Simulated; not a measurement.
The parent structure is KTaO₃ in the cubic perovskite structure (space group Pm-3m, No. 221).

```xyz
5
Lattice="3.9853 0.0000 0.0000 0.0000 3.9853 0.0000 0.0000 0.0000 3.9853" Properties=species:S:1:pos:R:3 pbc="T T T"
K      0.0000     0.0000     0.0000
Ta     1.9926     1.9926     1.9926
O      1.9926     0.0000     1.9926
O      0.0000     1.9926     1.9926
O      1.9926     1.9926     0.0000
```

Cartesian axes are those of the cell as printed.

Level of theory: plane-wave PAW DFT at the PBEsol level (unnamed code 420 eV), no spin-orbit coupling.

Base values:

| Property | Value |
|---|---|
| Pressure | 0.00 GPa |
| Smallest direct gap | 2.75 eV |

One thing is altered: a pure shear with ε_xy = ε_yx = 0.0167, at fixed cell, with the atoms held by symmetry at their ideal fractional positions (no polar shifts allowed).

Task: Predict the new pressure and smallest direct gap.

Result: The pressure (mean of the normal stresses, compression positive) is nearly the same (0.00 GPa against 0.04 GPa); the smallest direct gap falls by 0.14 eV to 2.61 eV.

With Ta present, leaving out spin-orbit coupling can change the band edges. Only the altered cell carries an imposed strain. Whether these cells are dynamically stable was not tested.
